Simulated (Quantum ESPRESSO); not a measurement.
## How far to go with shifted k-point meshes: PbI2 (P3m1, 3 atoms in the cell)

```
CELL_PARAMETERS angstrom
      4.58280     0.00000     0.00000
     -2.29140     3.96882     0.00000
      0.00000     0.00000     7.01490
ATOMIC_POSITIONS crystal
  Pb 0.00000 0.00000 0.00713
  I  0.33333 0.66667 0.26800
  I  0.66667 0.33333 0.73200
```

Method: PBE, GBRV 1.5 ultrasoft (PBE) pseudopotentials (plane waves; Quantum ESPRESSO).

Base settings: ecutwfc = 40 Ry; ecutrho = 200 Ry; occupations = smearing; smearing = fermi-dirac; degauss = 0.000734986 Ry; potentials = {Pb: pb_pbe_v1.uspp.F.UPF, I: i_pbe_v1.uspp.F.UPF}; K_POINTS = automatic 3 3 2 0 0 0; conv_thr = 1e-10 Ry.

Only quantities that move along the ladder and can be compared are tabulated.

The count of work is k-points × plane waves × bands × iterations; it is no time. Core times come from one kind of shared machine, to one figure; runs under 30 s give none.

The starting cell has typed, rounded lattice constants, without a prior relaxation at this level. Its lattice was rescaled by up to half a per cent. One atom was moved a little off its site on purpose.

| K_POINTS | free energy less the last step's (meV/atom) | pressure (GPa) | largest difference of a force vector from the last step's (eV/Å) | count of work / last | core time / last (rough) |
|---|---|---|---|---|---|
| automatic 2 2 1 1 1 1 | 10.56 | 1.25 | 0.016 | 0.0032 | – |
| automatic 2 2 2 1 1 1 | -22.60 | 0.85 | 0.071 | 0.0044 | – |
| automatic 3 3 2 1 1 1 | -0.75 | 1.04 | 0.008 | 0.0097 | – |
| automatic 4 4 2 1 1 1 | -0.83 | 1.02 | 0.002 | 0.016 | 0.07 |
| automatic 4 4 3 1 1 1 | -0.50 | 1.03 | 0.002 | 0.026 | 0.05 |
| automatic 5 5 3 1 1 1 | -0.17 | 1.03 | 0.001 | 0.039 | 0.07 |
| automatic 6 6 4 1 1 1 | -0.04 | 1.03 | 0.000 | 0.068 | 0.06 |
| automatic 7 7 4 1 1 1 | -0.01 | 1.03 | 0.000 | 0.091 | 0.1 |
| automatic 8 8 5 1 1 1 | 0.00 | 1.03 | 0.000 | 0.15 | 0.2 |
| automatic 10 10 6 1 1 1 | 0.00 | 1.03 | 0.000 | 0.27 | 0.4 |
| automatic 12 12 7 1 1 1 | 0.00 | 1.03 | 0.000 | 0.45 | 0.4 |
| automatic 16 16 9 1 1 1 | 0.00 | 1.03 | 0.000 | 1.0 | 1 |

Coarsest K_POINTS that holds the free energy within 1 meV/atom of the last step, with all finer ones: automatic 3 3 2 1 1 1, at 0.0097 of the last step's count of work; the step before is off by 23 meV/atom.

Coarsest K_POINTS that holds the pressure within 0.1 GPa of the last step, with all finer ones: automatic 3 3 2 1 1 1, at 0.0097 of the last step's count of work; the step before is off by 0.18 GPa.

Coarsest K_POINTS that holds the forces within 0.01 eV/Å of the last step, with all finer ones: automatic 3 3 2 1 1 1, at 0.0097 of the last step's count of work; the step before is off by 0.071 eV/Å.
